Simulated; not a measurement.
We look at the energy change on adding 4 H to slab B from H2 (gas). Reaction: cell B + 2 H2 (gas) → cell A. A negative value means that the right-hand side lies lower.

Cell A: a slab of Si (diamond, Fd-3m) cut along (100), 28 atoms, rectangular cell of 3.87 × 7.74 Å (29.9 Å²), symmetry P2/m within 0.02 Å, 17.6 Å thick under 16 Å of vacuum, in-plane vectors held at the crystal's; planes from bottom to top: H2 | Si2 × 12 | H2; added, foreign or displaced atoms, above the top plane and below the bottom plane: two times Si2H2 bound through Si to 2 Si at 2.37 Å; against B it holds 4 H more, on a cell with two atoms a plane; spin state with PBE: run without spin, k-point mesh 8×4×1.
```yaml
crystal:
  lattice:
    - [3.86767, 0.00000, 0.00000]
    - [0.00000, 7.73533, 0.00000]
    - [0.00000, 0.00000, 33.71440]
  atoms:
    - { symbol: Si, position: [0.00000, 0.09381, 0.28161] }
    - { symbol: Si, position: [0.00000, 0.40534, 0.28114] }
    - { symbol: Si, position: [0.50000, 0.01519, 0.31789] }
    - { symbol: Si, position: [0.50000, 0.48548, 0.31716] }
    - { symbol: Si, position: [0.50000, 0.25197, 0.36225] }
    - { symbol: Si, position: [0.50000, 0.74904, 0.35410] }
    - { symbol: Si, position: [0.00000, 0.25182, 0.40167] }
    - { symbol: Si, position: [0.00000, 0.74855, 0.39573] }
    - { symbol: Si, position: [0.00000, 0.99388, 0.43845] }
    - { symbol: Si, position: [0.00000, 0.50650, 0.43992] }
    - { symbol: Si, position: [0.50000, 0.99539, 0.47873] }
    - { symbol: Si, position: [0.50000, 0.50453, 0.48074] }
    - { symbol: Si, position: [0.50000, 0.24547, 0.51926] }
    - { symbol: Si, position: [0.50000, 0.75461, 0.52127] }
    - { symbol: Si, position: [0.00000, 0.24350, 0.56008] }
    - { symbol: Si, position: [0.00000, 0.75612, 0.56155] }
    - { symbol: Si, position: [0.00000, 0.00145, 0.60427] }
    - { symbol: Si, position: [0.00000, 0.49818, 0.59833] }
    - { symbol: Si, position: [0.50000, 0.00096, 0.64590] }
    - { symbol: Si, position: [0.50000, 0.49803, 0.63775] }
    - { symbol: Si, position: [0.50000, 0.26452, 0.68284] }
    - { symbol: Si, position: [0.50000, 0.73481, 0.68211] }
    - { symbol: Si, position: [0.00000, 0.34466, 0.71886] }
    - { symbol: Si, position: [0.00000, 0.65619, 0.71839] }
    - { symbol: H, position: [0.00000, 0.02441, 0.23999] }
    - { symbol: H, position: [0.00000, 0.47251, 0.23933] }
    - { symbol: H, position: [0.00000, 0.27749, 0.76067] }
    - { symbol: H, position: [0.00000, 0.72559, 0.76001] }
```

Cell B: a slab of Si (diamond, Fd-3m) cut along (100), 24 atoms, rectangular cell of 3.87 × 7.74 Å (29.9 Å²), symmetry Pm within 0.02 Å, 15.2 Å thick under 16 Å of vacuum, in-plane vectors held at the crystal's; planes from bottom to top: Si × 2 | Si2 × 10 | Si × 2; added, foreign or displaced atoms, within the planes: two times Si bound to 3 Si at 2.30–2.34 Å; spin state with PBE: run without spin, k-point mesh 8×4×1.
```yaml
crystal:
  lattice:
    - [3.86767, 0.00000, 0.00000]
    - [0.00000, 7.73533, 0.00000]
    - [0.00000, 0.00000, 31.48379]
  atoms:
    - { symbol: Si, position: [0.00000, 0.14635, 0.28162] }
    - { symbol: Si, position: [0.00000, 0.42825, 0.25801] }
    - { symbol: Si, position: [0.50000, 0.00531, 0.30503] }
    - { symbol: Si, position: [0.50000, 0.47663, 0.30182] }
    - { symbol: Si, position: [0.50000, 0.25258, 0.35274] }
    - { symbol: Si, position: [0.50000, 0.73671, 0.34328] }
    - { symbol: Si, position: [0.00000, 0.24320, 0.39514] }
    - { symbol: Si, position: [0.00000, 0.74030, 0.38796] }
    - { symbol: Si, position: [0.00000, 0.98446, 0.43403] }
    - { symbol: Si, position: [0.00000, 0.49878, 0.43578] }
    - { symbol: Si, position: [0.50000, 0.98705, 0.47710] }
    - { symbol: Si, position: [0.50000, 0.49727, 0.47952] }
    - { symbol: Si, position: [0.50000, 0.23727, 0.52048] }
    - { symbol: Si, position: [0.50000, 0.74728, 0.52294] }
    - { symbol: Si, position: [0.00000, 0.23466, 0.56417] }
    - { symbol: Si, position: [0.00000, 0.74877, 0.56606] }
    - { symbol: Si, position: [0.00000, 0.99436, 0.61201] }
    - { symbol: Si, position: [0.00000, 0.48947, 0.60492] }
    - { symbol: Si, position: [0.50000, 0.99002, 0.65666] }
    - { symbol: Si, position: [0.50000, 0.49925, 0.64730] }
    - { symbol: Si, position: [0.50000, 0.25564, 0.69601] }
    - { symbol: Si, position: [0.50000, 0.72725, 0.69731] }
    - { symbol: Si, position: [0.00000, 0.39792, 0.71882] }
    - { symbol: Si, position: [0.00000, 0.68123, 0.74131] }
```

Reference: an isolated H2 molecule (singlet) in a box of 11 × 11 × 13 Å.

All numbers come from an electronic-structure code, plane waves with PAW, its PAW set soft_1, cutoff 420 eV, 500 eV for r2SCAN. The structures are at rest with PBE, within the held lattices; other levels are single points on them. HSE06 runs on coarser k-point meshes, mended by the PBE difference between the two meshes. Neutral cells; Fermi-Dirac smearing of at most 0.05 eV in the solids, energies taken to zero width. The lattices are those relaxed with PBE, so at other levels the solids can be strained, which adds to the spread. Larger cells are relaxed from a start prepared with the learned potential CHGNet till forces fall under 0.03 eV/Å, which some starts already meet. A dispersion term (D3(BJ), or D4 for r2SCAN) was computed beside these levels and is taken off wherever the name lacks it. Space groups of crystals are read within 0.01 Å. No zero-point or thermal terms. No structure search was made; lower ones may exist. No correction for cell size. Cell A has symmetry P2/m within 0.02 Å and got no random move, so less symmetric positions, which may lie lower, weren't tried. Cell B has symmetry Pm within 0.02 Å and got no random move, so less symmetric positions, which may lie lower, weren't tried.

Task: What is the computed value (r2SCAN)?

Result: -4.44 eV, for cell B + 2 H2 (gas) → cell A.

Task: What do the other levels give, and how wide is the spread?

Result: 
```csv
Level,value (eV),less r2SCAN
PBE,-3.90,0.54
HSE06,-4.53,-0.09
```

The levels shown span 0.63 eV, from HSE06 (-4.53) to PBE (-3.90).
